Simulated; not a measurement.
Run on NaCl (Fm-3m, 2 atoms in the cell): self-consistent single point.

Computed with PBE0, PAW files (plane waves).

```xyz
2
Lattice="0.0000 2.7508 2.7508 2.7508 0.0000 2.7508 2.7508 2.7508 0.0000" Properties=species:S:1:pos:R:3 pbc="T T T"
Na     0.0000     0.0000     0.0000
Cl     2.7508     2.7508     2.7508
```

Reference input (self-consistent single point, DFT, PBE0, plane waves, PAW files made with PBE): basis.ecutwfc = 420 eV; kpoints.mp_grid.grid = 6 6 6; hamiltonian.xc = pbe0; hamiltonian.pseudopotentials = {kind: paw} (the program's default PAW files); scf.occupations.method = fermi_dirac; scf.occupations.width = 0.01 eV. This run's input differs from it in these lines:

```diff
@@ -22,2 +22,3 @@
     width: 0.01 eV
+  algorithm: direct_min
 output:
```

Output, abridged:

```
Error: scf.algorithm: direct_min / scf.convergence.dm_fallback with hamiltonian.xc: <hybrid> without scf.eigensolver.kind.support_functions — direct minimisation on plane waves has no term of exact exchange; use an LDA or a GGA, or take scf.algorithm: direct_min and scf.convergence.dm_fallback out of the deck
```

The program stopped before any SCF iteration. 

The starting cell comes from a database of computed structures (which also holds hypothetical and non-ambient phases and stackings), without a prior relaxation at this level. Its lattice was rescaled by a random factor within 2.5 % of one.

Keys are those of the program.
